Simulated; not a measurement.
Start of a relaxation of (AlAs)4/(GaP)5 zinc blende (111) superlattice on AlAs:

```yaml
crystal:
  lattice:
    - [4.05084, 0.00000, 0.00000]
    - [-2.02542, 3.50813, 0.00000]
    - [0.00000, 0.00000, 28.68458]
  atoms:
    - { symbol: Al, position: [0.00000, 0.00000, 0.00000] }
    - { symbol: As, position: [0.00000, 0.00000, 0.08647] }
    - { symbol: Al, position: [0.33333, 0.66667, 0.11529] }
    - { symbol: As, position: [0.33333, 0.66667, 0.20176] }
    - { symbol: Al, position: [0.66667, 0.33333, 0.23058] }
    - { symbol: As, position: [0.66667, 0.33333, 0.31705] }
    - { symbol: Al, position: [0.00000, 0.00000, 0.34588] }
    - { symbol: As, position: [0.00000, 0.00000, 0.43234] }
    - { symbol: Ga, position: [0.33333, 0.66667, 0.46023] }
    - { symbol: P, position: [0.33333, 0.66667, 0.54105] }
    - { symbol: Ga, position: [0.66667, 0.33333, 0.56799] }
    - { symbol: P, position: [0.66667, 0.33333, 0.64882] }
    - { symbol: Ga, position: [0.00000, 0.00000, 0.67576] }
    - { symbol: P, position: [0.00000, 0.00000, 0.75658] }
    - { symbol: Ga, position: [0.33333, 0.66667, 0.78353] }
    - { symbol: P, position: [0.33333, 0.66667, 0.86435] }
    - { symbol: Ga, position: [0.66667, 0.33333, 0.89129] }
    - { symbol: P, position: [0.66667, 0.33333, 0.97212] }
```

These are PBE (plane waves to 420 eV, PAW) values and carry that method's errors. No spin–orbit coupling. Its k-point mesh 9×9×1, Fermi–Dirac width 0.01 eV.

Held fixed: cell quantities a, b, angles; free forces relaxed under 0.02 eV/Å.

What does it relax into, and how much energy is released?

The energy falls by 0.117 eV, and the end has space group P3m1, which the start had and the run cannot lower.

```yaml
crystal:
  lattice:
    - [4.05084, 0.00000, 0.00000]
    - [-2.02542, 3.50813, 0.00000]
    - [0.00000, 0.00000, 28.87605]
  atoms:
    - { symbol: Al, position: [0.00000, 0.00000, 0.00049] }
    - { symbol: As, position: [0.00000, 0.00000, 0.08638] }
    - { symbol: Al, position: [0.33333, 0.66667, 0.11508] }
    - { symbol: As, position: [0.33333, 0.66667, 0.20088] }
    - { symbol: Al, position: [0.66667, 0.33333, 0.22958] }
    - { symbol: As, position: [0.66667, 0.33333, 0.31541] }
    - { symbol: Al, position: [0.00000, 0.00000, 0.34402] }
    - { symbol: As, position: [0.00000, 0.00000, 0.42974] }
    - { symbol: Ga, position: [0.33333, 0.66667, 0.45889] }
    - { symbol: P, position: [0.33333, 0.66667, 0.54149] }
    - { symbol: Ga, position: [0.66667, 0.33333, 0.56712] }
    - { symbol: P, position: [0.66667, 0.33333, 0.64991] }
    - { symbol: Ga, position: [0.00000, 0.00000, 0.67548] }
    - { symbol: P, position: [0.00000, 0.00000, 0.75825] }
    - { symbol: Ga, position: [0.33333, 0.66667, 0.78389] }
    - { symbol: P, position: [0.33333, 0.66667, 0.86665] }
    - { symbol: Ga, position: [0.66667, 0.33333, 0.89239] }
    - { symbol: P, position: [0.66667, 0.33333, 0.97546] }
```
